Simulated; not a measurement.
LA phonon frequency at X of zinc-blende InN (metastable phase) at several levels of theory

No measured value is used here.

| level (code) | value (cm⁻¹) | cell (Å³/atom) |
|---|---|---|
| LDA | 233 | 15.07 |
| PBE | 221 | 16.09 |
| PBEsol | 228 | 15.50 |
| PBE-D3(BJ) | 227 | 15.75 |
| HSE06 | 237 | 15.44 |
| PBE0 | 237 | 15.46 |

LDA, PBE, PBEsol, PBE-D3(BJ): the solid has no gap at this level, which affects its response. PBE-D3(BJ): the dispersion coefficients are held fixed in the derivatives. Values are at the level's own equilibrium cell; HSE06 at a fixed cell, not relaxed at this level and not confirmed as the measured one. K meshes differ between the levels. The program's density-functional and Hartree–Fock values are scalar-relativistic unless marked +SOC, with PAW data made under PBE.

The program is an electronic-structure code.
